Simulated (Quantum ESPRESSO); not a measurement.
**A series of runs on SiRu (P2_13, 8 atoms in the cell)**

```
SiRu
1.0
    4.70860     0.00000     0.00000
    0.00000     4.70860     0.00000
    0.00000     0.00000     4.70860
Si Ru
4 4
Cartesian
  0.76477   1.58953   3.11907
  1.58953   3.11907   0.76477
  3.11907   0.76477   1.58953
  3.94383   3.94383   3.94383
  4.09926   2.96364   1.74496
  2.96364   1.74496   4.09926
  1.74496   4.09926   2.96364
  0.60934   0.60934   0.60934
```

Base run A: PBE, GBRV 1.5 ultrasoft (PBE) pseudopotentials in Quantum ESPRESSO, self-consistent single point.

Its settings: ecutwfc = 40 Ry; ecutrho = 320 Ry; occupations = smearing; smearing = gaussian; degauss = 0.00147 Ry; potentials = {Si: si_pbe_v1.uspp.F.UPF, Ru: ru_pbe_v1.2.uspp.F.UPF}; K_POINTS = automatic 7 7 7 0 0 0; conv_thr = 1e-09 Ry; mixing_beta = 0.7.

The starting cell comes from a database of computed structures (which also holds hypothetical and non-ambient phases and stackings), without a prior relaxation at this level. Spin polarisation is off. In the base run, with a pressure of about 4 GPa the cell is away from its equilibrium volume at this level.

ΔF is the free energy per atom less that of run A. 

Run A gave: pressure (GPa) 4.00; largest force (eV/Å) 0.093; TS (meV/atom) 0.0.

Runs:
- B: degauss = 0.0018375 Ry
- C: degauss = 0.0147 Ry
- D: degauss = 0.036749 Ry
- E: degauss = 0.058799 Ry

### Question
What does run D change against A?

### Answer
The free energy falls by 20.1 meV/atom, the pressure goes from 4.00 to 4.56 GPa and the largest force goes from 0.093 to 0.165 eV/Å.

### Question
What does run E change against A?

### Answer
The free energy falls by 64.2 meV/atom, the pressure goes from 4.00 to 5.58 GPa and the largest force goes from 0.093 to 0.267 eV/Å.

### Question
What does run C change against A?

### Answer
The free energy goes down by 1.3 meV/atom, the pressure hardly changes (4.00 to 4.05 GPa) and the largest force stays at 0.093 eV/Å.

| run | ΔF (meV/atom) | pressure (GPa) | largest force (eV/Å) | TS (meV/atom) |
|---|---|---|---|---|
| A | 0.00 | 4.00 | 0.093 | 0.0 |
| B | 0.00 | 4.00 | 0.093 | 0.0 |
| C | -1.28 | 4.05 | 0.093 | 4.8 |
| D | -20.1 | 4.56 | 0.165 | 52.2 |
| E | -64.2 | 5.58 | 0.267 | 150.8 |
